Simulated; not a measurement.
# Quick settings and what they miss: TeO₄ (P2_1/c, 10 atoms in the cell)

Self-consistent single point. No starting magnetic moments were set and no magnetic state was compared, though holes on oxygen could carry moments here.

```
TeO4
1.0
    5.89122     0.00000     0.00000
    0.00000     5.07071     0.00000
   -2.18952     0.00000     4.87871
Te O
2 8
Direct
  0.00000   0.50000   0.50000
  0.00000   0.00000   0.00000
  0.65787   0.35202   0.37087
  0.34213   0.64798   0.62913
  0.34213   0.85202   0.12913
  0.65787   0.14798   0.87087
  0.11425   0.18044   0.36374
  0.88575   0.81956   0.63626
  0.88575   0.68044   0.13626
  0.11425   0.31956   0.86374
```

Method of the run: r2SCAN, PAW files made with PBE (plane waves).

Base settings: basis.ecutwfc = 500 eV; kpoints.mp_grid.grid = 3 3 4; hamiltonian.xc = r2scan; hamiltonian.pseudopotentials = {kind: paw} (the program's default PAW files); scf.occupations.method = gaussian; scf.occupations.width = 0.2 eV.

Tight run (finer mesh or higher cutoff; not a proven limit): basis.ecutwfc: 500 eV → 700 eV; kpoints.mp_grid.grid: 3 3 4 → 5 5 6; scf.convergence.dr2_threshold: default (1e-07 eV) → 1e-09 eV. It gave Fermi level (on the code's own zero) 2.95 eV; pressure -13.78 GPa; largest force (vector length) 1.732 eV/Å.

Quick runs, as changes from the base:
- A: the base itself
- B: kpoints.mp_grid.grid: 3 3 4 → 4 4 4; scf.occupations.method: gaussian → fermi_dirac; scf.occupations.width: 0.2 eV → 0.272 eV
- C: basis.ecutwfc: 500 eV → 400 eV; kpoints.mp_grid.grid: 3 3 4 → 2 2 2; scf.occupations.method: gaussian → fermi_dirac

Energies are extrapolated to zero smearing width, which holds to low order in the width alone.

The count of work is k-points × plane waves × bands × iterations; it is no time. 

Pressures in the table are the program's without its Pulay estimate, at a fixed set of plane waves; the tight run's value above holds the estimate. C's small pressure miss comes from errors that cancel: with the estimate, C gives -13.04 GPa against the tight run's -13.78 GPa.

The starting cell comes from a database of computed structures (which also holds hypothetical and non-ambient phases and stackings), without a prior relaxation at this level. Its lattice was rescaled by a random factor within 2.5 % of one. In the base run, with a pressure of about -14 GPa the cell is away from its equilibrium volume at this level. In the base run, forces exceed 1 eV/Å. The run gives no clean gap (levels at the Fermi energy touch, overlap or are partly filled at this smearing), which alone does not show that the compound is a metal. Without a gap this mesh is coarse (it stands for a supercell whose shortest vector is 15 Å).

```tsv
run	energy less tight (meV/atom)	pressure less tight (GPa)	largest miss in a force vector (eV/Å)	count of work / tight
A	3.4	-0.04	0.006	0.15
B	-31.1	0.97	0.168	0.27
C	-6.4	0.07	0.111	0.056
```

Among the runs at the tight run's level, the energy misses run from 3.4 to 31.1 meV/atom.

Left out of this page: 3 runs of the series outside the window shown, repeating another row's setting, or not comparable.

Keys are those of the program.
